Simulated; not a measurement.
The reference is SiO2 in the rutile structure (space group P4_2/mnm, No. 136; a = 4.2359 Å, c = 2.6899 Å).

The values are results of an electronic-structure code, PBE, PAW, cutoff 420 eV, no SOC, earlier PAW set, not measurements.

For the base:

```
Property                            Value
-----------------------------  ----------
Shortest interatomic distance     1.774 Å
Density                        4.13 g/cm³
Band gap                          5.05 eV
c/a ratio                           0.635
```

Now apply this change: S takes the place of O on all its sites; the structure is relaxed again.

Q: How does this affect the shortest interatomic distance, density, band gap and c/a ratio?

A: The shortest interatomic distance goes up by 0.461 Å (1.774 Å → 2.235 Å); the density falls by 1.329 g/cm³ (4.13 g/cm³ → 2.81 g/cm³); the band gap goes from 5.05 eV to zero; the c/a ratio drops by 0.060, from 0.635 to 0.575.

Whether these cells are dynamically stable was not tested. As relaxed here, SiS2 is a hypothetical phase, not in the database extracts checked. All final runs are without spin polarisation. A zero or small gap of SiS2 can be the functional's error rather than a property of the material.
